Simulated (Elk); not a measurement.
Short convergence ladders for WC (P3m1, 2 atoms in the cell)

```
WC
1.0
    1.46227    -2.53274     0.00000
    1.46227     2.53274     0.00000
    0.00000     0.00000     2.85420
W C
1 1
Direct
  0.00000   0.00000   0.01752
  0.33333   0.66667   0.50000
```

Base method: LDA (PW92), all-electron FP-LAPW, Elk's shipped species files, default APW+lo basis run with Elk.

Base settings: xctype = 3; rgkmax = 7; stype = 3; swidth = 0.00367493 Ha; ngridk = 5 5 4; rmtscf = 0.84.

**The setting gmaxvr**

The mesh stays at the base's, so the ladder's end is converged at best in this setting alone.

Only quantities that move along the ladder and can be compared are tabulated.

| gmaxvr | free energy less the last step's (meV/atom) |
|---|---|
| 8 1/bohr | -9.58 |
| 10 1/bohr | -6.21 |
| 12 1/bohr | -4.74 |
| 14 1/bohr | -4.08 |
| 16 1/bohr | -3.24 |
| 20 1/bohr | -1.15 |
| 24 1/bohr | 0.00 |

Coarsest gmaxvr that holds the free energy within 2 meV/atom: not settled: the last two steps still differ by 1.1 meV/atom, over half the tolerance, so the ladder does not show it.

**The setting lmaxo**

The mesh stays at the base's, so the ladder's end is converged at best in this setting alone.

Only quantities that move along the ladder and can be compared are tabulated.

```tsv
lmaxo	free energy less the last step's (meV/atom)
3	-37.79
4	23.62
5	-2.25
7	-1.05
8	0.00
```

Coarsest lmaxo that holds the free energy within 5 meV/atom of the last step, with all finer ones: 5; the step before is off by 24 meV/atom.

On the base run: the starting cell has typed, rounded lattice constants, without a prior relaxation at this level. Its lattice was rescaled by up to half a per cent. One atom was moved a little off its site on purpose. Spin polarisation is off. Values depend on the basis (sphere radii, cutoffs, local orbitals), which need not be converged. Without a gap this mesh is coarse (it stands for a supercell whose shortest vector is 11 Å).
